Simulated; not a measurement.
Step 1 of the relaxation of H interstitial started on O in crystalline InGaZnO4 (ordered Ga and Zn layers), charge +1: positions (Å) and forces (eV/Å). Calculation: PBE, PAW (plane waves to 420 eV). Γ-point k-points, no spin polarisation. The relaxation began from host sites, with small random moves. Other starts of this defect can end lower.

```
190
Lattice="-5.0340 8.7191 0.0000 10.0680 0.0000 0.0000 0.0000 0.0000 -26.1112" Properties=species:S:1:pos:R:3:forces:R:3 pbc="T T T"
In     0.0113    -0.0451    -0.0437   -0.3924    1.1932    1.2137
In     1.6861     0.9656   -17.4870   -0.1380    0.0711    0.0397
In    -0.0045     1.9307    -8.7817    0.0865    0.1425   -0.2811
Ga     0.0003     0.0081   -20.5473   -0.0919   -0.1647    0.3204
Ga     1.6729     0.9614   -11.8475    0.0257    0.1397   -0.0776
Ga    -0.0224     1.9233    -3.0900    0.4925    2.9488   -0.6829
Zn     0.0437     0.0116    -5.6733   -0.3575    0.1301   -1.6242
Zn     1.6747     0.9647   -23.1129    0.0259    0.0601    0.2103
Zn     0.0003     1.9286   -14.4173    0.0119    0.0635   -0.0784
O      0.0456    -0.0253    -3.1912   -1.0326   -0.8092    0.7695
O      0.0062    -0.0019    -7.7030   -0.0365   -0.0165    0.5740
O     -0.0076     0.0019   -18.5679    0.0875   -0.0416   -0.1691
O     -0.0047    -0.0055   -22.5394    0.0389    0.0418   -0.2731
O      1.6801     0.9758    -9.8635   -0.0143   -0.0863    0.1339
O      1.6797     0.9688   -13.8322    0.0013   -0.0196   -0.0494
O      1.6747     0.9643   -20.5621    0.0437   -0.0383   -0.1475
O      1.6694     0.9672   -25.1186    0.0095   -0.0136   -0.2241
O      0.0374     1.9530    -1.2093   -0.3851   -0.7842    0.3840
O      0.0496     1.9619    -5.1139   -0.6738   -0.9588    0.8289
O     -0.0044     1.9313   -11.8701    0.0363    0.1347    0.1145
O     -0.0063     1.9372   -16.4194    0.0967    0.0339    0.0746
In     3.3540     0.0010    -0.0904    0.2573    0.2775    0.3637
In     5.0360     0.9623   -17.4833    0.0055    0.1135    0.0086
In     3.3570     1.9403    -8.7769   -0.0372    0.0004   -0.2645
Ga     3.3494    -0.0043   -20.5469    0.1748    0.0972    0.1960
Ga     5.0271     0.9740   -11.8451    0.0623   -0.0259   -0.2238
Ga     3.3517     1.9439    -3.1390    0.0819    0.2980   -0.1534
Zn     3.3591     0.0066    -5.7180    0.3853    0.2838   -0.3782
Zn     5.0335     0.9598   -23.1205    0.0214    0.1663    0.2910
Zn     3.3526     1.9456   -14.4187    0.0330   -0.0476   -0.0179
O      3.3257     0.0329    -3.1217   -0.1768   -0.6732    0.0112
O      3.3618     0.0068    -7.7085   -0.0233   -0.1121    0.1728
O      3.3644    -0.0031   -18.5722   -0.0442   -0.0359   -0.1434
O      3.3605     0.0077   -22.5455   -0.1309   -0.0984   -0.1614
O      5.0385     0.9749    -9.8638   -0.0685   -0.0746    0.1008
O      5.0350     0.9661   -13.8496   -0.0539   -0.0060    0.1749
O      5.0375     0.9720   -20.5768   -0.1111   -0.0501   -0.0777
O      5.0341     0.9741   -25.1095   -0.0469   -0.0913   -0.3225
O      3.3601     1.9394    -1.1572   -0.0558    0.0181   -0.0258
O      3.3645     1.9372    -5.1345   -0.1316    0.0012    0.1230
O      3.3516     1.9453   -11.8668    0.0095   -0.1673    0.0962
O      3.3628     1.9318   -16.4145   -0.0536    0.0470    0.0121
In     6.7054    -0.0047    -0.0779   -0.1452    0.2253    0.4196
In     8.3822     0.9732   -17.4883    0.1249   -0.1522    0.1074
In     6.7089     1.9385    -8.7938    0.0325   -0.0339   -0.1687
Ga     6.7054    -0.0058   -20.5533    0.0594    0.1267    0.2438
Ga     8.3877     0.9743   -11.8543    0.0343   -0.1536   -0.0329
Ga     6.7048     1.9358    -3.1489   -0.2460   -0.0584    0.0224
Zn     6.7059    -0.0038    -5.7072   -0.4321    0.2656   -0.5145
Zn     8.3904     0.9766   -23.1157   -0.0682   -0.0336    0.3042
Zn     6.7078     1.9363   -14.4086    0.0425   -0.0406   -0.1187
O      6.7471    -0.0435    -3.1835   -0.2818    0.5525    0.1307
O      6.7196    -0.0047    -7.7077   -0.0399   -0.0012    0.2648
O      6.7145     0.0086   -18.5734   -0.0440   -0.1097   -0.1656
O      6.7039    -0.0024   -22.5480    0.1386    0.0409   -0.1689
O      8.3933     0.9644    -9.8616   -0.0202    0.0129    0.0993
O      8.3962     0.9626   -13.8389   -0.0897    0.0909   -0.0171
O      8.3903     0.9747   -20.5759   -0.0556   -0.1334   -0.1157
O      8.3843     0.9719   -25.1105    0.1696   -0.0739   -0.5093
O      6.7103     1.9293    -1.1679    0.0996    0.0128   -0.1348
O      6.7178     1.9342    -5.1313    0.0530   -0.0075    0.1682
O      6.7135     1.9365   -11.8566   -0.0483    0.0102    0.0374
O      6.7107     1.9289   -16.4150   -0.0233    0.0706    0.0757
In    -1.6738     2.9124    -0.0765   -0.1546   -0.1583    0.2611
In    -0.0078     3.8776   -17.4929    0.1481   -0.1169    0.1063
In    -1.6805     4.8526    -8.7860    0.0915   -0.1826   -0.2614
Ga    -1.6773     2.8976   -20.5496    0.0691    0.1907    0.2013
Ga    -0.0068     3.8746   -11.8534    0.1622   -0.0291   -0.0380
Ga    -1.6693     4.8418    -3.1431   -0.0594    0.1919   -0.0916
Zn    -1.6843     2.9104    -5.7077   -0.0283   -0.0523   -0.3850
Zn    -0.0048     3.8762   -23.1277    0.0830    0.0149    0.4017
Zn    -1.6737     4.8367   -14.4132   -0.0851    0.0654   -0.0561
O     -1.6748     2.8982    -3.1635   -0.0447   -0.0734    0.0003
O     -1.6829     2.9078    -7.7166    0.0381    0.0079    0.4404
O     -1.6762     2.9011   -18.5654   -0.0471    0.0558   -0.2046
O     -1.6713     2.9086   -22.5504   -0.0568    0.0145   -0.1828
O      0.0043     3.8816    -9.8641   -0.0454   -0.0395    0.1078
O     -0.0066     3.8813   -13.8410    0.1023   -0.1334    0.0208
O      0.0034     3.8722   -20.5613   -0.0888    0.0749   -0.1454
O      0.0049     3.8683   -25.1137   -0.0223   -0.0370   -0.4588
O     -1.6700     4.8480    -1.1659   -0.0670   -0.0316   -0.2815
O     -1.6796     4.8464    -5.1458   -0.1262   -0.0123    0.4792
O     -1.6768     4.8394   -11.8730   -0.0230    0.1148    0.1352
O     -1.6854     4.8444   -16.4078    0.0384   -0.0031   -0.0660
In     1.6816     2.9050    -0.0898    0.1905    0.0534    0.3575
In     3.3579     3.8815   -17.4831   -0.0274   -0.0762    0.0228
In     1.6857     4.8485    -8.7867   -0.1686   -0.1350   -0.2116
Ga     1.6772     2.8978   -20.5538    0.1003    0.2077    0.2890
Ga     3.3475     3.8729   -11.8493    0.0414    0.1057   -0.1125
Ga     1.6816     4.8489    -3.1503   -0.2090   -0.3282   -0.0879
Zn     1.6729     2.9136    -5.7109    0.4712    0.1078   -0.3059
Zn     3.3514     3.8789   -23.1134    0.0627   -0.0453    0.2478
Zn     1.6708     4.8493   -14.4154    0.0837   -0.0193   -0.0344
O      1.6718     2.9049    -3.1553   -0.0746   -0.0599    0.0015
O      1.6836     2.9083    -7.7024   -0.1133    0.0053    0.2353
O      1.6844     2.9098   -18.5778   -0.0243   -0.0480    0.0104
O      1.6848     2.9038   -22.5395   -0.1223   -0.0405   -0.2491
O      3.3477     3.8733    -9.8658    0.0676    0.0418    0.1303
O      3.3643     3.8753   -13.8374   -0.1462    0.0216   -0.0295
O      3.3642     3.8781   -20.5713   -0.0957   -0.0229   -0.1150
O      3.3493     3.8747   -25.1107    0.0587   -0.0044   -0.3140
O      1.6821     4.8458    -1.1728   -0.0543    0.0283   -0.1013
O      1.6818     4.8508    -5.1418    0.0284    0.0928    0.2871
O      1.6771     4.8520   -11.8693   -0.0802   -0.1062    0.0996
O      1.6818     4.8514   -16.4164   -0.0644   -0.0773    0.0635
In     5.0275     2.9008    -0.0789    0.1388    0.1304    0.2134
In     6.7135     3.8664   -17.4901   -0.0901    0.0393    0.1183
In     5.0301     4.8520    -8.7845    0.0578   -0.1783   -0.2999
Ga     5.0410     2.9113   -20.5485   -0.0834   -0.0491    0.1622
Ga     6.7207     3.8758   -11.8452   -0.1994   -0.0134   -0.2500
Ga     5.0251     4.8964    -3.1160    0.4613   -1.3073   -0.2942
Zn     5.0299     2.9021    -5.7060   -0.0068    0.0472   -0.2538
Zn     6.7037     3.8785   -23.1210    0.0514   -0.0991    0.3117
Zn     5.0363     4.8461   -14.4080    0.0108   -0.0426   -0.0715
O      5.0259     2.9056    -3.1655    0.1706    0.3730    0.1499
O      5.0271     2.9081    -7.7148    0.1114    0.0646    0.3231
O      5.0255     2.9092   -18.5717    0.0919   -0.0189   -0.0613
O      5.0377     2.9144   -22.5464   -0.0325   -0.0936   -0.1975
O      6.7098     3.8773    -9.8772    0.0045    0.0702    0.3086
O      6.7133     3.8670   -13.8445    0.0050    0.0452    0.1328
O      6.7187     3.8743   -20.5751    0.0168    0.0016   -0.0669
O      6.7158     3.8804   -25.1105   -0.0094   -0.0063   -0.3618
O      5.0394     4.9008    -1.1464    0.3520   -0.4041   -0.1851
O      5.0332     4.8479    -5.1292    0.0880    0.2310    0.1649
O      5.0260     4.8449   -11.8695    0.1353   -0.0464    0.1196
O      5.0355     4.8484   -16.4053    0.0191   -0.0593   -0.0907
In    -3.3100     5.8242    -0.0449   -0.5188   -0.5216    0.2057
In    -1.6787     6.7751   -17.4953   -0.0038    0.0401    0.1470
In    -3.3562     7.7473    -8.7769    0.0268    0.1853   -0.2968
Ga    -3.3643     5.8113   -20.5544    0.0636   -0.0461    0.2622
Ga    -1.6825     6.7841   -11.8401    0.0673   -0.0264   -0.2718
Ga    -3.4009     7.7741    -3.1757    5.4342   -1.6335   -0.6230
Zn    -3.3501     5.8079    -5.7175   -0.1197   -0.0702   -0.2863
Zn    -1.6830     6.7884   -23.1172    0.0625   -0.0399    0.3799
Zn    -3.3520     7.7452   -14.4102   -0.0100    0.0348   -0.1099
O     -3.3867     5.8639    -3.1553    0.3038    0.0452   -0.0618
O     -3.3494     5.8187    -7.7081   -0.0509   -0.0094    0.3172
O     -3.3528     5.8047   -18.5748   -0.0299    0.0280   -0.1327
O     -3.3630     5.8075   -22.5469    0.0021    0.1540   -0.2889
O     -1.6868     6.7801    -9.8697    0.0445    0.0344    0.1705
O     -1.6811     6.7803   -13.8327    0.0552    0.0020    0.0460
O     -1.6773     6.7774   -20.5771   -0.0972    0.0470   -0.0927
O     -1.6751     6.7753   -25.1109    0.1168    0.1849   -0.2794
O     -3.3923     7.7388    -1.1186   -0.3566    0.2788   -1.4836
O     -3.3255     7.8013    -5.1460   -0.6260   -0.3592    0.4977
O     -3.3650     7.7498   -11.8652    0.1023   -0.0401    0.1092
O     -3.3476     7.7476   -16.4145   -0.0069    0.0069    0.0038
In     0.0069     5.8113    -0.0872    0.1986    0.0300    0.2742
In     1.6698     6.7781   -17.4905    0.2022    0.1285    0.1012
In     0.0019     7.7459    -8.7930    0.0131    0.1049   -0.1316
Ga    -0.0028     5.8213   -20.5506    0.0603   -0.2478    0.1629
Ga     1.6702     6.7847   -11.8444    0.2250    0.0182   -0.1864
Ga     0.0050     7.7464    -3.1374   -0.2144    0.0738   -0.2131
Zn    -0.0080     5.8166    -5.7143    0.1023    0.0364   -0.2651
Zn     1.6848     6.7859   -23.1162   -0.0239   -0.0367    0.2363
Zn    -0.0003     7.7453   -14.4239   -0.0050    0.0207    0.0143
O      0.0039     5.8115    -3.1697   -0.0667    0.0062    0.0615
O     -0.0067     5.8115    -7.7033    0.0407    0.0276    0.1554
O      0.0008     5.8056   -18.5671   -0.0509    0.0812   -0.2041
O      0.0043     5.8172   -22.5514   -0.0859   -0.0369   -0.1874
O      1.6818     6.7825    -9.8606   -0.0381   -0.0094    0.0839
O      1.6736     6.7817   -13.8332    0.0449    0.0420   -0.0426
O      1.6756     6.7804   -20.5777   -0.0148    0.0206   -0.0455
O      1.6795     6.7876   -25.1102    0.1864   -0.0386   -0.6019
O      0.0009     7.7580    -1.1696   -0.0585   -0.0518   -0.1164
O     -0.0084     7.7512    -5.1404   -0.0745    0.0527    0.4050
O      0.0058     7.7505   -11.8585   -0.1895    0.0778    0.1232
O      0.0074     7.7528   -16.4175   -0.0794   -0.0790    0.0161
In     3.3730     5.7747    -0.1248   -0.3904    0.3216    0.6682
In     5.0383     6.7738   -17.4878   -0.0748    0.1337    0.0893
In     3.3590     7.7420    -8.7869   -0.0285    0.2014   -0.2186
Ga     3.3546     5.8142   -20.5425   -0.0194   -0.1059    0.1318
Ga     5.0385     6.7749   -11.8516   -0.1691    0.0581   -0.1308
Ga     3.3747     7.7563    -3.2005   -4.3256   -1.7727   -0.7136
Zn     3.3555     5.8041    -5.7105    0.0453   -0.1744   -0.4770
Zn     5.0265     6.7865   -23.1196   -0.0587   -0.0838    0.1541
Zn     3.3638     7.7526   -14.4125   -0.0668   -0.0669   -0.0967
O      3.3806     5.7723    -3.1248   -0.4101    1.1593   -0.1652
O      3.3610     5.8113    -7.7165   -0.0142    0.0522    0.4640
O      3.3477     5.8163   -18.5729    0.0496    0.0074   -0.0629
O      3.3490     5.8082   -22.5482    0.1065    0.1077   -0.1793
O      5.0329     6.7871    -9.8617    0.0583   -0.0599    0.1132
O      5.0381     6.7766   -13.8473    0.0096    0.0527    0.0902
O      5.0287     6.7764   -20.5743    0.0554    0.1271   -0.0815
O      5.0257     6.8193   -25.1626   -0.0683   -0.5928    0.5036
O      3.3412     7.7806    -1.2146    1.1208   -0.0148   -0.7695
O      3.2986     7.7669    -5.1318    1.3467   -0.0982    0.3409
O      3.3636     7.7539   -11.8687   -0.0911   -0.0766    0.1093
O      3.3640     7.7534   -16.4156   -0.0699   -0.0512    0.0246
H     -0.0458    -0.7159    -2.4361    0.0702    1.5562    1.5496
```

The cell's energy here lies 2.73 eV above the relaxed end, reached after 12 steps.
